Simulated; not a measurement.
**MgTe: response to strain**

The reference is MgTe in the zinc blende structure (space group F-43m, No. 216; a = 6.439 Å). Axes: x, y, z lie along the cube axes.

Strains are applied to the cell and any free atomic positions relax; under biaxial strain the out-of-plane vector relaxes too.

Method: PBEsol/PAW, scalar-relativistic without spin-orbit coupling.

```json
[
 {"biaxial strain, plane normal [001], relaxed out of plane (%)": "0", "band gap (eV)": "2.35"},
 {"biaxial strain, plane normal [001], relaxed out of plane (%)": "0.5", "band gap (eV)": "?"},
 {"biaxial strain, plane normal [001], relaxed out of plane (%)": "1", "band gap (eV)": "2.28"},
 {"biaxial strain, plane normal [001], relaxed out of plane (%)": "1.5", "band gap (eV)": "2.24"},
 {"biaxial strain, plane normal [001], relaxed out of plane (%)": "2", "band gap (eV)": "2.21"},
 {"biaxial strain, plane normal [001], relaxed out of plane (%)": "2.5", "band gap (eV)": "2.18"},
 {"biaxial strain, plane normal [001], relaxed out of plane (%)": "3", "band gap (eV)": "2.14"}
]
```

Task: Fit E_g = E₀ + Dε (ε in %) to the rows shown and predict the withheld row.

Result: Least squares on the printed values gives E₀ = 2.35 eV, D = -69.1 meV per % of strain (largest residual 0.00 eV); this predicts 2.31 eV, and the run gives 2.31 eV, in agreement.

Spin-orbit coupling, missing from the scalar runs, can matter with Te. No phonon test of stability was made.
